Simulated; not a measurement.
Base system: MgS in the rock salt structure (space group Fm-3m, No. 225).

```xyz
2
Lattice="0.0000 2.6148 2.6148 2.6148 0.0000 2.6148 2.6148 2.6148 0.0000" Properties=species:S:1:pos:R:3 pbc="T T T"
Mg     0.0000     0.0000     0.0000
S      2.6148     2.6148     2.6148
```

Cartesian axes are those of the cell as printed.

The values are results of Kohn–Sham DFT with the PBE functional, run with PAW and 420 eV plane waves, no spin-orbit coupling, not measurements.

Strains are applied to the cell and any free atomic positions relax; under biaxial strain the out-of-plane vector relaxes too.

One change was made to it. Results:

```json
[
 {"quantity": "band gap", "base": "2.76 eV", "after": "2.48 eV"},
 {"quantity": "smallest direct gap", "base": "3.60 eV", "after": "3.22 eV"},
 {"quantity": "energy relative to the base (free energy F)", "base": "0 meV/atom", "after": "+14 meV/atom"},
 {"quantity": "shortest interatomic distance", "base": "2.615 Å", "after": "2.571 Å"},
 {"quantity": "pressure (mean of the normal stresses, compression positive)", "base": "0.00 GPa", "after": "-2.55 GPa"}
]
```

Question: Which of these changes matches the shifts?
(A) biaxial strain −2.00 %, plane normal [001], relaxed out of plane
(B) biaxial strain +3.00 %, plane normal [001], relaxed out of plane
(C) biaxial strain −1.50 %, plane normal [001], relaxed out of plane
(D) biaxial strain +2.00 %, plane normal [001], relaxed out of plane
(E) biaxial strain −0.50 %, plane normal [001], relaxed out of plane

Answer: B, biaxial strain +3.00 %, plane normal [001], relaxed out of plane. For comparison, the band gap in the other runs: biaxial strain −1.50 %, plane normal [001], relaxed out of plane gives 2.70 eV; biaxial strain −0.50 %, plane normal [001], relaxed out of plane gives 2.74 eV; biaxial strain −2.00 %, plane normal [001], relaxed out of plane gives 2.68 eV; biaxial strain +2.00 %, plane normal [001], relaxed out of plane gives 2.56 eV.

No phonon test of stability was made.
